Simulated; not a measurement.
Method: PBE (plane waves to 420 eV, PAW).

Electrostatic potential energy of an electron, averaged over planes parallel to the surface, in eV from the Fermi level, for the (100) surface of rock-salt TiC, Hf on half the Ti sites of the top plane, c(2x2) (bottom of the slab: a bare face, its two planes held):

(z (Å), V (eV)): (3.66, 4.08); (3.94, 4.08); (4.22, 4.08); (4.50, 4.07); (4.78, 4.07); (5.06, 4.06); (5.34, 4.03); (5.62, 3.99); (5.91, 3.89); (6.19, 3.70); (6.47, 3.31); (6.75, 2.51); (7.03, 0.84); (7.31, -3.06); (7.59, -9.56); (7.88, -15.67); (8.16, -16.75); (8.44, -11.91); (8.72, -5.11); (9.00, -0.92); (9.28, -0.87); (9.56, -5.01); (9.84, -11.94); (10.12, -17.04); (10.41, -16.13); (10.69, -10.03); (10.97, -3.61); (11.25, -0.59); (11.53, -1.87); (11.81, -7.17); (12.09, -14.15); (12.38, -17.56); (12.66, -14.53); (12.94, -7.74); (13.22, -2.28); (13.50, -0.59); (13.78, -3.17); (14.06, -9.21); (14.34, -15.62); (14.62, -17.39); (14.91, -12.87); (15.19, -5.82); (15.47, -1.31); (15.75, -1.05); (16.03, -4.95); (16.31, -11.55); (16.59, -16.85); (16.88, -16.45); (17.16, -10.49); (17.44, -3.85); (17.72, -0.85); (18.00, -2.13); (18.28, -6.76); (18.56, -13.09); (18.84, -17.64); (19.12, -16.72); (19.41, -10.44); (19.69, -3.37); (19.97, 0.57); (20.25, 2.38); (20.53, 3.24); (20.81, 3.65); (21.09, 3.86); (21.38, 3.95); (21.66, 4.00); (21.94, 4.03); (22.22, 4.04); (22.50, 4.04); (22.78, 4.05); (23.06, 4.05); (23.34, 4.05)

Model: 24-atom slab, 10.9 Å thick at the start with caps and adatoms (thin: gaps and levels are the slab's own), 9x9x1 mesh, Fermi-Dirac 0.1 eV, dipole correction, 8 atoms held, the rest relaxed; start symmetry kept, larger cells not searched; no spin, no spin-orbit, no U. It is one candidate, not shown to be the stable structure of the face.

The vacuum level lies 4.05 eV above the Fermi level over the top face and 4.08 eV above it under the bottom face.
